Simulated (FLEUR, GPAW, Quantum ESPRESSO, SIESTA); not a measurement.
# ZrO2 (Fm-3m, 3 atoms in the cell) computed with different codes at matched settings

Self-consistent single point.

```
ZrO2
1.0
    0.00000     2.57478     2.57478
    2.57478     0.00000     2.57478
    2.57478     2.57478     0.00000
Zr O
1 2
Direct
  0.00000   0.00000   0.00000
  0.25000   0.25000   0.25000
  0.75000   0.75000   0.75000
```

Shared settings, as Quantum ESPRESSO writes them: occupations = smearing; smearing = fermi-dirac; degauss = 0.0036749 Ry; K_POINTS = automatic 6 6 6 0 0 0. Potentials and cutoffs stand in the table.

```json
[
 {"code": "Quantum ESPRESSO", "model": "PBE+U, SSSP 1.1.2 efficiency (PBE) pseudopotentials", "gap on the mesh (eV)": "3.388", "cutoff": "55 Ry"},
 {"code": "GPAW", "model": "PBE+U, GPAW PAW datasets PBE (gpaw-data 1.0.1)", "gap on the mesh (eV)": "3.578", "cutoff": "950 eV"},
 {"code": "SIESTA", "model": "GGA PBE+U, numerical atomic orbitals TZP, PseudoDojo PBE standard norm-conserving potentials (rewritten from UPF to PSML)", "gap on the mesh (eV)": "3.288", "cutoff": "grid 300 Ry"},
 {"code": "FLEUR", "model": "PBE+U, all-electron FLAPW (FLEUR), scalar-relativistic valence", "gap on the mesh (eV)": "3.475", "cutoff": "Kmax 4.3 1/bohr"}
]
```

Hubbard term: atomic; U Zr-4d 1 eV.

Gaps are read on the mesh.

On Quantum ESPRESSO's run: spin polarisation is off. The U value is a test value. ZrO2 is a closed-shell insulator (Zr 4d formally empty).

The spread over the programs that give each value: gap on the mesh within 0.290 eV.

SIESTA uses small atom-centred bases, whose incompleteness enters pressures, forces and empty levels differently from a plane-wave cutoff. FLEUR treats all electrons, but the usual bases taken here (sphere radii, linearisation, local orbitals, empty states) were not tested for convergence, so the values are no reference for the others. The same U acts on different projectors in each program, which moves gaps, moments and pressures. In the gap, SIESTA (by 0.194) lies more than 0.12 eV from the median of the plane-wave programs.

The starting cell has typed, rounded lattice constants, without a prior relaxation at this level. Its lattice was rescaled by a random factor within 2.5 % of one.

Left out of this page: unnamed code (on a method kept out of this collection).
